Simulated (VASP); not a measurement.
**CaO: transverse stress against strain**

CaO (rock salt, Fm-3m, 13.911 Å³/atom and stress up to 0.18 GPa in the relaxed cell, cube axes along x, y and z) under a strain ε along a cube axis (axis z), the other axes held. r2SCAN in VASP (plane waves, PAW), 600 eV, 12×12×12 Γ-centred mesh, Gaussian smearing 0.05 eV; ions are relaxed, or left where forces stay under 0.02 eV/Å, within the symmetry of each cell. Stress is positive for a compressed cell.

Here s stands for strain and y for stress xx.

| strain (%) | stress xx (GPa) |
|---|---|
| -3.00 | ? |
| -1.50 | 0.72 |
| -1.00 | 0.41 |
| -0.50 | 0.12 |
| 0.00 | -0.18 |
| 0.50 | -0.46 |
| 1.00 | -0.75 |
| 1.50 | -1.02 |

Taking a straight line for y over the 7 complete rows: Means: s 0, y -0.166. About the means, the sum of products is -4.0600 and the sum of squares of s is 7.0000; the slope is their ratio. Least squares gives y = -0.166 - 0.5800·s. Residuals (row less fit): 0.016, -0.004, -0.004, -0.014, -0.004, -0.004, 0.016; standard error 0.012 (degrees of freedom: 5). The slope gives the elastic constant C12 = 58.0 ± 0.5 GPa (± standard error of the fit, which holds the terms cut off).

Q: Predict the withheld y at s = -3.00 from the fit, and compare with the calculation.

A: y = -0.166 - 0.5800 × (-3.0) = 1.574 GPa. The calculation gives 1.68 GPa, 0.106 GPa above the prediction (3.9 % of the range of y in the table). The row lies outside the fitted rows, so this is an extrapolation. From the scatter of the fitted rows alone, a prediction at this place has a standard error of 0.019 GPa, so the miss is 5.6 times that.

A polynomial of degree 2 through the 12 other runs of the series gives 1.67 there, so most of the miss is curvature that the fit leaves out. Rows are the converged runs of the series near zero and its far end, less any whose ions stayed unrelaxed beside relaxed ones; series whose fitted rows scatter by over a few per cent of the range, as at a crossing or softening among them, aren't shown in this form. Most that stay on the fit to the last digits aren't either.
